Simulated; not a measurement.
# Element substitutions in hypothetical P6_3/mmc HgI2

Base system: HgI2 in the 2H-MoS2 type structure (space group P6_3/mmc, No. 194; a hypothetical phase, not in the database extracts checked).

```xyz
6
Lattice="4.1662 0.0000 0.0000 -2.0831 3.6080 0.0000 0.0000 0.0000 14.1827" Properties=species:S:1:pos:R:3 pbc="T T T"
Hg     0.0000     2.4053     3.5457
Hg     2.0831     1.2027    10.6371
I      0.0000     2.4053     8.7242
I      2.0831     1.2027     1.6328
I      2.0831     1.2027     5.4586
I      0.0000     2.4053    12.5499
```

Each row replaces one element on all its sites; cell and atoms are relaxed.

Level of theory: PBE-D3(BJ), PAW, 420 eV (no spin-orbit coupling), earlier PAW set.

```
variant  shortest interatomic distance  c/a ratio  band gap
-------  -----------------------------  ---------  --------
base                           3.073 Å      3.404   0.34 eV
I → F                          2.367 Å      2.676   0.71 eV
I → Pb                         3.305 Å      4.568      zero
I → Br                         2.867 Å      3.408   1.08 eV
```

Spin-orbit coupling, missing from the scalar runs, can matter with Hg and I. Stability against distortions was not tested. As relaxed here, HgF2, HgPb2 and HgBr2 are hypothetical phases, not in the database extracts checked. HgF2 and HgPb2 changed shape or symmetry markedly on relaxing and may have left the parent's structure type.
